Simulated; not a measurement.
This concerns the energy of the reaction as written. Reaction: 2 cell B → cell A. The sign is products less reactants.

Cell A: a sheet of composition Ga2 with the in-plane vectors of Ga (Cmce) (001), a hypothetical sheet and not a cut of that crystal, 2 atoms, rhombic cell of 4.50 Å (17.7 Å²), symmetry Cmmm, 0.0 Å thick under 17 Å of vacuum, in-plane vectors held at the crystal's; planes from bottom to top: Ga2, all atoms in one plane; spin state with PBE: run without spin, k-point mesh 12×12×1.
```
CELL_PARAMETERS angstrom
      4.49763     0.00000     0.00000
     -2.16343     3.94312     0.00000
      0.00000     0.00000    16.95435
ATOMIC_POSITIONS crystal
  Ga 0.33109 0.66891 0.50000
  Ga 0.66891 0.33109 0.50000
```

Cell B: a sheet of composition Ga, 1 atom, hexagonal cell of 2.76 Å (6.6 Å²), symmetry P6/mmm, 0.0 Å thick under 16 Å of vacuum, in-plane vectors relaxed; planes from bottom to top: Ga; a model cell; spin state with PBE: run without spin, k-point mesh 24×24×1.
```
Ga
1.0
    2.75663     0.00000     0.00000
   -1.37832     2.38732     0.00000
    0.00000     0.00000    16.00000
Ga
1
Direct
  0.00000   0.00000   0.50000
```

All numbers come from an electronic-structure code, plane waves with PAW, the program's default PAW set, cutoff 420 eV, 500 eV for r2SCAN. The structures are at rest with PBE, within the held lattices; other levels are single points on them. Neutral cells; Fermi-Dirac smearing of at most 0.10 eV in the solids, energies taken to zero width. The lattices are those relaxed with PBE or held as stated, so at other levels the solids can be strained, which adds to the spread. A dispersion term (D3(BJ), or D4 for r2SCAN) was computed beside these levels and is taken off wherever the name lacks it. No zero-point or thermal terms. The cells' k-point meshes differ in density, so the last digit is unsettled. Cell A started buckled and relaxed flat, to symmetry Cmmm; it got no random move, so other distortions, which may lie lower, weren't tried. Cell B holds one atom, so it has no internal positions to relax; larger cells, in which the sheet could buckle or distort and may lie lower, weren't tried.

**Question.** Predict the value from PBE.

**Answer.** 0.45 eV, for 2 cell B → cell A.

**Question.** What do the other levels give, and how wide is the spread?

**Answer.** 
```csv
Level,value (eV),less PBE
r2SCAN,0.47,0.02
```

The levels span only 0.02 eV, too little to tell them apart.
